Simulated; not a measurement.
**A computed series for AgBr: pressure series**

The parent structure is AgBr in the rock salt structure (space group Fm-3m, No. 225; a = 5.784 Å).

Cell and atoms are relaxed at each pressure.

Method: r2SCAN (PAW, without spin-orbit coupling).

Candidates:
(a) pressure 5 GPa
(b) pressure −1 GPa
(c) pressure 0.7 GPa

Base values:

| Property | Result |
|---|---|
| Width of the top valence band | 2.21 eV |

Problem. Order them by width of the top valence band, lowest first.

Solution. (b) pressure −1 GPa (2.15 eV), (c) pressure 0.7 GPa (2.25 eV), (a) pressure 5 GPa (2.45 eV)

The levels and masses belong to the bands next to the band gap. Load acts through the strain it causes; cell and atoms are relaxed under it. Whether these cells are dynamically stable was not tested. No other phases were tried under pressure.
